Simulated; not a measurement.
**WS2 at 940 K**

System: WS2 (2H layers), cell W32S64, with the crystal as the starting point [in the run: it stayed crystalline; mean temperature 930 K (target 940 K); density 7.61 g/cm³, volume +2 % from the start crystal's; under uneven stress (diagonal components 0.8 GPa apart)].

Level of theory: PBE + D3(BJ) (plane waves, PAW).

- number of atoms: 96
- time step: 2.0 fs; target pressure 0 GPa
- sampled time: 1.7 ps (NVE); in preparation the cell's angles were held
- plane-wave cutoff: 420 eV
- k-points: Γ only
- Fermi-Dirac width: 0.081 eV
- spin: not polarised; no spin-orbit coupling

| Property | Value |
|---|---|
| mean temperature | 930 ± 1 K |
| mean pressure | -0.17 ± 0.03 GPa |
| volume per atom | 18.0 Å³ |
| density | 7.61 g/cm³ |
| first peak of g(S-S) | 3.18 Å, height 4.5 |
| first peak of g(S-W) | 2.41 Å, height 10.3 |
| first minimum of g(S-W) | near 3.2 Å (within a stretch where g is nil) |
| first peak of g(W-W) | 3.17 Å, height 9.6 |
| coordination of S (bonds up to S-W 3.22 Å) | 3.00 (3-fold 100 %) |
| coordination of W (bonds up to S-W 3.22 Å) | 6.00 (6-fold 100 %) |
| W-S-W angle | mean 82°, spread 4°, most frequent near 82° |
| S-W-S angle | mean 103°, spread 26°, most frequent near 82° |
| state | no diffusion is seen within 1.7 ps, and the crystal keeps its order |
| mean vibrational (phonon) frequency | 8.2 THz |
| list of vibrational (phonon) peaks (above a quarter of the tallest; of peaks within two resolution widths the taller alone) | 4.1, 10.0 THz (resolution 1.2 THz) |
| Kohn-Sham gap at the supercell's Γ point, along the run | mean 0.79 eV, spread 0.06, from 0.64 to 0.92 eV |

Preparation at the same level, by Langevin dynamics: warm 0.08 ps with the thermostat going from 1880 K down to 940 K; settle 0.40 ps at 940 K, volume free; hold 0.12 ps at 940 K. A crystal that survives a few picoseconds in a small periodic cell needn't be the stable phase at this temperature. On the run's last frame a denser k-mesh moved the forces by 0.034 eV/Å rms, the static pressure by -0.39 GPa and the free energy by -18 meV/atom, which is about how far such values are converged. Warnings of the run: stress scf threshold loose, symmetry auto disabled.

The cell is small and the run short, so the averages carry size and sampling errors.
